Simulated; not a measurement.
Base system: Ir in the fcc (Cu type) structure (space group Fm-3m, No. 225; a = 3.872 Å; relaxed with 0.1 eV smearing). Axes: x, y, z lie along the cube axes.

Level of theory: PBE (PAW, without spin-orbit coupling).

The change: biaxial strain +1.50 %, plane normal [001], relaxed out of plane (Cartesian); in-plane vectors clamped, the third vector and the atoms free.

### Question
How does this affect the energy relative to the base, in-plane stress and out-of-plane strain?

### Answer
The energy increases by 12 meV/atom; the mean in-plane stress (compression positive) is -8.7 GPa; the out-of-plane strain is -1.16 %.

No phonon test of stability was made. All final runs are without spin polarisation.
